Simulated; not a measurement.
Functionals compared on the (111) surface of ScAl3 in its 1x1 cell (cut with top plane 3 Al + Sc, bottom plane 3 Al + Sc), outermost plane spacing 2.37 Å in the ideal cut, in the program (plane waves, PAW). The structure was relaxed with PBE; the other rows are single points on it, each with its references at the same level. Cutoff 420 eV (500 eV for r2SCAN).

Slab: 24 atoms, Al18Sc6, 11.9 Å thick at the start; k 8x8x1, smearing 0.1 eV, dipole-corrected; all atoms relaxed; symmetry of the start imposed; no spin, no spin-orbit, no U. These notes are the PBE run's.

```csv
functional,surface energy (J/m²),work function of the top face (eV),rough cost of the single point
PBE,1.23,4.29,–
LDA,1.47,4.47,about 70 core-seconds (a rough figure)
PBEsol,…,…,roughly 70 core-seconds
RPBE,1.10,4.20,around 70 core-seconds (rough)
r2SCAN,1.35,4.37,roughly 2.3 core-minutes
```

Problem. Fill in the missing entries.

Solution. 
- PBEsol, surface energy (J/m²): 1.41
- PBEsol, work function of the top face (eV): 4.34

The program is a first-principles code.
